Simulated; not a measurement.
Take YN in the rock salt structure (space group Fm-3m, No. 225) as the base.

```
YN
1.0
    0.00000     2.42806     2.42806
    2.42806     0.00000     2.42806
    2.42806     2.42806     0.00000
Y N
1 1
Direct
  0.50000   0.50000   0.50000
  0.00000   0.00000   0.00000
```

Cartesian axes are those of the cell as printed.

All numbers come from PBEsol/PAW, no spin-orbit coupling.

For the base:

The pressure is 0.0 GPa. The band gap is 0.08 eV and the shortest interatomic distance comes out as 2.428 Å.

The change: tensor shear ε_xy = +3.59 % (engineering shear γ = 0.0718); the atoms relax in the strained cell.

Problem. What does the calculation give for the pressure, band gap, energy relative to the base and shortest interatomic distance after the change?

Solution. The pressure (mean of the normal stresses, compression positive) stays 0.0 GPa; the band gap changes from 0.08 eV to zero; the energy increases by 29 meV/atom; the shortest interatomic distance is still 2.428 Å.

The mesh was chosen for an insulator and is coarse for the gapless case. Whether these cells are dynamically stable was not tested. The base started in Pnma and relaxed to Fm-3m at this level. The final runs are not spin-polarised. A zero or small gap of YN can be the functional's error rather than a property of the material.
